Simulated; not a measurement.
```
CELL_PARAMETERS angstrom
      3.99382     0.00000     0.00000
     -1.99691     3.45875     0.00000
      0.00000     0.00000    78.89407
ATOMIC_POSITIONS crystal
  Be 0.00000 0.00000 0.00018
  Te 0.00000 0.00000 0.03139
  Be 0.66667 0.33333 0.04187
  Te 0.66667 0.33333 0.07290
  Be 0.33333 0.66667 0.08332
  Te 0.33333 0.66667 0.11438
  Be 0.00000 0.00000 0.12484
  Te 0.00000 0.00000 0.15607
  Be 0.33333 0.66667 0.16660
  Te 0.33333 0.66667 0.19780
  Be 0.00000 0.00000 0.20833
  Te 0.00000 0.00000 0.23953
  Be 0.33333 0.66667 0.25006
  Te 0.33333 0.66667 0.28127
  Be 0.00000 0.00000 0.29179
  Te 0.00000 0.00000 0.32300
  Be 0.33333 0.66667 0.33352
  Te 0.33333 0.66667 0.36473
  Be 0.00000 0.00000 0.37520
  Te 0.00000 0.00000 0.40624
  Be 0.66667 0.33333 0.41665
  Te 0.66667 0.33333 0.44771
  Be 0.33333 0.66667 0.45817
  Te 0.33333 0.66667 0.48941
  Be 0.66667 0.33333 0.49993
  Te 0.66667 0.33333 0.53114
  Be 0.33333 0.66667 0.54166
  Te 0.33333 0.66667 0.57287
  Be 0.66667 0.33333 0.58339
  Te 0.66667 0.33333 0.61460
  Be 0.33333 0.66667 0.62513
  Te 0.33333 0.66667 0.65633
  Be 0.66667 0.33333 0.66685
  Te 0.66667 0.33333 0.69806
  Be 0.33333 0.66667 0.70854
  Te 0.33333 0.66667 0.73957
  Be 0.00000 0.00000 0.74998
  Te 0.00000 0.00000 0.78104
  Be 0.66667 0.33333 0.79150
  Te 0.66667 0.33333 0.82274
  Be 0.00000 0.00000 0.83327
  Te 0.00000 0.00000 0.86447
  Be 0.66667 0.33333 0.87499
  Te 0.66667 0.33333 0.90620
  Be 0.00000 0.00000 0.91673
  Te 0.00000 0.00000 0.94793
  Be 0.66667 0.33333 0.95846
  Te 0.66667 0.33333 0.98966
```

Level of theory: PBE (plane waves to 420 eV, PAW). Scalar-relativistic, without spin–orbit coupling; with elements this heavy it can move edges by tenths of an eV. Its k-point mesh 9×9×1, Fermi–Dirac width 0.01 eV.

Which polytype is this, and how does it compare with the cubic form?

BeTe 24R (hcchhhhh), stacking ACBABABABACBCBCBCBACACAC, hexagonality 75 %, space group R3m (a stacking that need not occur in nature); +3.8 meV/atom against 3C, layer spacing over a = 0.8231 (ideal 0.8165).
